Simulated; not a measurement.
```xyz
16
Lattice="4.6947 0.0000 0.0000 -2.3473 4.0657 0.0000 0.0000 0.0000 30.8205" Properties=species:S:1:pos:R:3 pbc="T T T"
Sn     0.0000     0.0000    -0.0043
Sn     0.0000     0.0000     2.8937
Sn     0.0000     5.4209     3.8565
Sn     0.0000     5.4209     6.7291
Sn     0.0000     2.7105     7.6935
Sn     0.0000     2.7105    10.5880
Sn     0.0000     5.4209    11.5526
Sn     0.0000     5.4209    14.4433
Sn     0.0000     2.7105    15.4094
Sn     0.0000     2.7105    18.3006
Sn     0.0000     5.4209    19.2666
Sn     0.0000     5.4209    22.1573
Sn     0.0000     2.7105    23.1220
Sn     0.0000     2.7105    26.0164
Sn     0.0000     5.4209    26.9809
Sn     0.0000     5.4209    29.8534
```

Calculation: PBE (plane waves to 420 eV, PAW). Scalar-relativistic, without spin–orbit coupling. Its k-point mesh 12×12×2, Fermi–Dirac width 0.01 eV.

Problem. Which polytype is this, and how does it compare with the cubic form?

Solution. Sn 8H (hchhhhhc), stacking ACBCBCBC, hexagonality 75 %, space group P-6m2 (a stacking that need not occur in nature); +12.3 meV/atom against 3C, layer spacing over a = 0.8206 (ideal 0.8165).
